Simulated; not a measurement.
# Response to strain in Ni3Sn4

Start from Ni3Sn4 (space group C2/m, No. 12; non-magnetic).

```xyz
7
Lattice="6.1536 -2.0498 0.0000 6.1536 2.0498 0.0000 -1.3736 0.0000 5.0899" Properties=species:S:1:pos:R:3 pbc="T T T"
Ni     0.0000     0.0000     0.0000
Ni     8.7361     0.0000     3.3794
Ni     2.1976     0.0000     1.7105
Sn     6.6155     0.0000     1.5928
Sn     4.3182     0.0000     3.4972
Sn     9.9380     0.0000     0.9573
Sn     0.9956     0.0000     4.1326
```

Cartesian axes are those of the cell as printed.

Strains are applied to the cell and any free atomic positions relax; under biaxial strain the out-of-plane vector relaxes too.

The values are results of an electronic-structure code, PBE, PAW, cutoff 420 eV, scalar-relativistic without spin-orbit coupling, earlier PAW set, not measurements.

Notes on the quantities. pressure: mean of the normal stresses, compression positive.

```json
[
 {"case": "base", "pressure": "0.0 GPa", "shortest interatomic distance": "2.555 Å", "space group": "C2/m (No. 12)"},
 {"case": "biaxial strain −1.14 %, plane normal [001], relaxed out of plane", "pressure": "1.3 GPa", "shortest interatomic distance": "(withheld)", "space group": "C2/m (No. 12)"},
 {"case": "biaxial strain −0.19 %, plane normal [001], relaxed out of plane", "pressure": "0.2 GPa", "shortest interatomic distance": "2.552 Å", "space group": "C2/m (No. 12)"},
 {"case": "biaxial strain +3.03 %, plane normal [001], relaxed out of plane", "pressure": "-2.9 GPa", "shortest interatomic distance": "2.602 Å", "space group": "C2/m (No. 12)"},
 {"case": "biaxial strain +4.04 %, plane normal [001], relaxed out of plane", "pressure": "-3.7 GPa", "shortest interatomic distance": "2.608 Å", "space group": "C2/m (No. 12)"},
 {"case": "isotropic strain −2.51 %", "pressure": "9.2 GPa", "shortest interatomic distance": "2.491 Å", "space group": "C2/m (No. 12)"},
 {"case": "uniaxial strain ε_zz = −4.18 %", "pressure": "4.9 GPa", "shortest interatomic distance": "2.533 Å", "space group": "C2/m (No. 12)"},
 {"case": "uniaxial strain ε_zz = +2.43 %", "pressure": "(withheld)", "shortest interatomic distance": "2.566 Å", "space group": "C2/m (No. 12)"},
 {"case": "tensor shear ε_xy = +0.62 %", "pressure": "0.0 GPa", "shortest interatomic distance": "2.556 Å", "space group": "P-1 (No. 2)"}
]
```

Some entries are withheld; estimate them.


- biaxial strain −1.14 %, plane normal [001], relaxed out of plane, shortest interatomic distance: 2.539 Å
- uniaxial strain ε_zz = +2.43 %, pressure: -2.2 GPa

Without a gap, meshes like the base's 11×11×8 leave anisotropic stresses uncertain by several tenths of a GPa, and small strain energies with them. Stability against distortions was not tested. Seeded moments were not kept for the base. The final runs are not spin-polarised.
